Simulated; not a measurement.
A structure of SrTiO3/LaAlO3 cubic perovskite (001) superlattice Al3La4Sr4Ti5O24 on SrTiO3, with like interfaces (LaAlO3 held in this type, which need not be the stable form; untilted and non-polar, as the cell's symmetry holds it, where a distortion can lie lower) off equilibrium:

```xyz
40
Lattice="3.9365 0.0000 0.0000 0.0000 3.9365 0.0000 0.0000 0.0000 30.7190" Properties=species:S:1:pos:R:3 pbc="T T T"
Sr     0.0000     0.0000     1.9682
O      1.9682     1.9682     1.9682
Ti     1.9682     1.9682     3.9365
O      1.9682     0.0000     3.9365
O      0.0000     1.9682     3.9365
Sr     0.0000     0.0000     5.9047
O      1.9682     1.9682     5.9047
Ti     1.9682     1.9682     7.8730
O      1.9682     0.0000     7.8730
O      0.0000     1.9682     7.8730
Sr     0.0000     0.0000     9.8412
O      1.9682     1.9682     9.8412
Ti     1.9682     1.9682    11.8094
O      1.9682     0.0000    11.8094
O      0.0000     1.9682    11.8094
Sr     0.0000     0.0000    13.7777
O      1.9682     1.9682    13.7777
Ti     1.9682     1.9682    15.7459
O      1.9682     0.0000    15.7459
O      0.0000     1.9682    15.7459
La     0.0000     0.0000    17.6589
O      1.9682     1.9682    17.6589
Al     1.9682     1.9682    19.5168
O      1.9682     0.0000    19.5168
O      0.0000     1.9682    19.5168
La     0.0000     0.0000    21.3746
O      1.9682     1.9682    21.3746
Al     1.9682     1.9682    23.2324
O      1.9682     0.0000    23.2324
O      0.0000     1.9682    23.2324
La     0.0000     0.0000    25.0903
O      1.9682     1.9682    25.0903
Al     1.9682     1.9682    26.9481
O      1.9682     0.0000    26.9481
O      0.0000     1.9682    26.9481
La     0.0000     0.0000    28.8059
O      1.9682     1.9682    28.8059
Ti     1.9682     1.9682     0.0000
O      1.9682     0.0000     0.0000
O      0.0000     1.9682     0.0000
```

These are PBE (plane waves to 420 eV, PAW) values and carry that method's errors. No spin–orbit coupling; the runs are not spin-polarised. Its k-point mesh 9×9×2, Fermi–Dirac width 0.05 eV.

### Question
What forces act on the atoms (eV/Å, in the order given), and what is the pressure?

### Answer
| atom | Fx | Fy | Fz |
|---|---|---|---|
| Sr1 | 0.000 | 0.000 | 0.737 |
| O2 | 0.000 | 0.000 | -0.792 |
| Ti3 | 0.000 | 0.000 | 0.673 |
| O4 | 0.000 | 0.000 | -0.226 |
| O5 | 0.000 | 0.000 | -0.226 |
| Sr6 | 0.000 | 0.000 | 0.115 |
| O7 | 0.000 | 0.000 | -0.200 |
| Ti8 | 0.000 | 0.000 | 0.000 |
| O9 | 0.000 | 0.000 | 0.000 |
| O10 | 0.000 | 0.000 | 0.000 |
| Sr11 | 0.000 | 0.000 | -0.115 |
| O12 | 0.000 | 0.000 | 0.200 |
| Ti13 | 0.000 | 0.000 | -0.673 |
| O14 | 0.000 | 0.000 | 0.226 |
| O15 | 0.000 | 0.000 | 0.226 |
| Sr16 | 0.000 | 0.000 | -0.737 |
| O17 | 0.000 | 0.000 | 0.792 |
| Ti18 | 0.000 | 0.000 | -2.311 |
| O19 | 0.000 | 0.000 | 0.872 |
| O20 | 0.000 | 0.000 | 0.872 |
| La21 | 0.000 | 0.000 | -0.615 |
| O22 | 0.000 | 0.000 | 1.138 |
| Al23 | 0.000 | 0.000 | 0.327 |
| O24 | 0.000 | 0.000 | -0.131 |
| O25 | 0.000 | 0.000 | -0.131 |
| La26 | 0.000 | 0.000 | 0.124 |
| O27 | 0.000 | 0.000 | -0.075 |
| Al28 | 0.000 | 0.000 | 0.000 |
| O29 | 0.000 | 0.000 | 0.000 |
| O30 | 0.000 | 0.000 | 0.000 |
| La31 | 0.000 | 0.000 | -0.124 |
| O32 | 0.000 | 0.000 | 0.075 |
| Al33 | 0.000 | 0.000 | -0.327 |
| O34 | 0.000 | 0.000 | 0.131 |
| O35 | 0.000 | 0.000 | 0.131 |
| La36 | 0.000 | 0.000 | 0.615 |
| O37 | 0.000 | 0.000 | -1.138 |
| Ti38 | 0.000 | 0.000 | 2.311 |
| O39 | 0.000 | 0.000 | -0.872 |
| O40 | 0.000 | 0.000 | -0.872 |

Pressure: -1.09 GPa.
